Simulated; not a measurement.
Band offsets of ZnSe less BeTe at a (001) junction, both in the zinc blende type on the lattice of BeTe strained by -3 %, plain interfaces, from a 6/6 superlattice relaxed at PBE. Every level ran on that geometry; hybrids on coarser meshes.

Methods: PBE (plane waves to 420 eV, PAW); r2SCAN (plane waves to 500 eV, PAW); HSE06 (plane waves to 420 eV, PAW); HSE06 with spin-orbit coupling (plane waves to 420 eV, PAW). Geometries and values that name no level are of the first. Values not marked SOC have no spin–orbit coupling. Its k-point mesh 6×6×1, Fermi–Dirac width 0.01 eV. HSE06 ran on meshes of its own (5×5×4, 4×4×1, 4×4×3); its edges and gaps are taken over the mesh and over extra points off it, mostly where PBE has its edges.

```tsv
level	valence offset (eV)	conduction offset (eV)	alignment
PBE	-0.59	-1.16	type II
r2SCAN	-0.68	-1.02	type II
HSE06 edges, PBE line-up	…	…	…
HSE06	…	…	–
HSE06+SOC	…	…	…
```

Problem. Some entries are withheld; supply them.

Solution. 
- HSE06 edges, PBE line-up, valence offset (eV): -0.78
- HSE06 edges, PBE line-up, conduction offset (eV): -0.89
- HSE06 edges, PBE line-up, alignment: type II
- HSE06, valence offset (eV): -0.82
- HSE06, conduction offset (eV): -0.93
- HSE06+SOC, valence offset (eV): -0.99
- HSE06+SOC, conduction offset (eV): -0.92
- HSE06+SOC, alignment: type II

Against the last row, PBE's valence offset differs by +0.40 eV and its conduction offset by -0.24 eV (PBE less that row).
